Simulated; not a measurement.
## TiS2: point defects

The reference is a 27-atom supercell of TiS₂ in the CdI2 type structure (space group P-3m1, No. 164; a = 3.298 Å, c = 5.340 Å; layered, stacked along the Cartesian z axis) at its relaxed geometry.

One neutral defect a cell, atoms relaxed at fixed cell.

Calculations: unnamed code, PBEsol-D3(BJ), PAW, cutoff 420 eV, no spin-orbit coupling, earlier PAW set.

```json
[
 {"variant": "perfect supercell", "pressure": "0.0 GPa", "largest displacement of a host atom from its site in the perfect cell": "–"},
 {"variant": "Mg on a Ti site, symmetric start", "pressure": "0.9 GPa", "largest displacement of a host atom from its site in the perfect cell": "0.12 Å"},
 {"variant": "S vacancy", "pressure": "0.9 GPa", "largest displacement of a host atom from its site in the perfect cell": "0.29 Å"},
 {"variant": "Li interstitial (started 2.08 Å from the nearest host atom)", "pressure": "?", "largest displacement of a host atom from its site in the perfect cell": "?"}
]
```

Q: Complete the table.

A: 
- Li interstitial (started 2.08 Å from the nearest host atom), pressure: 1.6 GPa
- Li interstitial (started 2.08 Å from the nearest host atom), largest displacement of a host atom from its site in the perfect cell: 0.08 Å

In so small a cell the defect repeats every few ångströms: this is an ordered compound, not a dilute defect. Defects with a symmetric start kept the site's symmetry and may sit on a saddle; the others started slightly shaken. All final runs are without spin polarisation.
